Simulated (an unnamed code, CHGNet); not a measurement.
## Equilibrium volume per atom of TeO₂ (within 0.1 Å of P4₁2₁2, No. 92, 12 atoms in the cell; start mp-561224) at several levels of theory

No measured value is used here.

```json
[
 {"level (code)": "CHGNet 0.3.0", "value (Å³/atom)": "16.02"},
 {"level (code)": "LDA (unnamed code)", "value (Å³/atom)": "…"},
 {"level (code)": "PBE (unnamed code)", "value (Å³/atom)": "15.93"},
 {"level (code)": "PBE-D3(BJ) (unnamed code)", "value (Å³/atom)": "14.86"},
 {"level (code)": "r²SCAN (unnamed code)", "value (Å³/atom)": "15.07"}
]
```

Q: What belongs in the gaps?

A: 
- LDA (unnamed code), value (Å³/atom): 13.82

At every level the cell was free to stay orthorhombic like the start, but relaxed to a nearly tetragonal one. The unnamed code's density-functional and Hartree–Fock values are scalar-relativistic unless marked +SOC, with PAW data made under PBE.

Machine-learned potentials (CHGNet 0.3.0) are trained on DFT data: a solid inside that data is no test of them.

A start named mp-… is a Materials Project structure, which need not be a measured phase.
